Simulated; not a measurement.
Lattice constant a of WTe2 (model structure, from the CdCl2 type, R-3m, No. 166) at several levels of theory

No measured value is used here.

```
level (code)         value (Å)
-------------------  ---------
PBE                 …
PBEsol          3.448
PBE-D3(BJ)      3.452
```

In the PBE-D3(BJ) structure a distance lies near a switch of the dispersion term, which can move the relaxed cell.

Question: Complete the blanks.

Answer: 
- PBE, value (Å): 3.520

Density-functional levels without +SOC have no spin–orbit coupling. The program's density-functional and Hartree–Fock values are scalar-relativistic unless marked +SOC, with PAW data made under PBE.

A model structure was made by putting elements into a prototype or built by hand; it is no filed structure, need not be a known phase, and can be a saddle point held by its symmetry.
